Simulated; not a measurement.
Consider a periodic stack without vacuum, fcc La (1 1 1) on Si0.75Ge0.25, ordered (1 1 1) (film strained to the substrate, faces as cut): substrate slab Ge5Si15, film La6, surface cells [[1, 0], [0, 1]] and [[0, -1], [2, 0]], film strained by +4.7 and +4.7 %, faces Si/GeSi and La/La as cut (like faces can put a slab off its formula). Its start:

```xyz
26
Lattice="3.9121 0.0000 0.0094 -3.9121 6.7762 0.0120 -0.2675 1.7712 24.5068" Properties=species:S:1:pos:R:3 pbc="T T T"
Ge     0.4539     0.3294     2.0623
Ge     0.3751     2.4907     5.2545
Ge     0.3701     4.7412     8.4568
Ge    -3.5389     6.9971    11.6598
Ge     0.3769     2.4423    14.9355
Si    -1.5051     3.7186     2.0293
Si     0.4539     4.8099     1.1384
Si     2.4129     1.5064     1.1168
Si    -1.5799     5.8712     5.2719
Si    -3.5313     6.9699     4.4958
Si    -1.5732     3.6580     4.4128
Si     2.3269     1.3553     8.4567
Si     0.3721     2.4527     7.6766
Si    -1.5852     5.9050     7.6438
Si    -1.5808     3.6139    11.6400
Si     0.3763     4.7126    10.8730
Si     2.3314     1.3905    10.8311
Si    -1.5775     5.8266    14.9754
Si    -3.5343     6.9076    14.0923
Si    -1.5795     3.6202    14.0178
La     0.3766     6.9528    17.1714
La     2.3326     3.5697    17.1398
La     0.3433     4.5611    20.3067
La    -1.6119     7.9561    20.3063
La     0.1850     2.0932    23.4673
La    -1.7721     5.5008    23.4427
```

The start was prepared with a machine-learned potential, and the result is one local minimum, with the in-plane cell held and forces under 0.04 eV/Å; the film can end far from its bulk form.

Calculation: PBE (plane waves to 420 eV, PAW). Scalar-relativistic, without spin–orbit coupling; the runs are not spin-polarised; PBE gaps are too small against experiment. Its k-point mesh 9×5×1, Fermi–Dirac width 0.05 eV.

Question: Predict the relaxed interface.

Answer: 
```
Quantity                                                                                    Value
--------------------------------------------------------------------------------  ---------------
interface area                                                                            26.5 Å²
period                                                                                    24.38 Å
gaps between the outermost planes at the two interfaces                           2.23 and 2.18 Å
La–Si contacts across the interfaces within 1.22 times the sum of covalent radii  12, mean 3.16 Å
Ge–La contacts across the interfaces within 1.22 times the sum of covalent radii   4, mean 3.17 Å
```
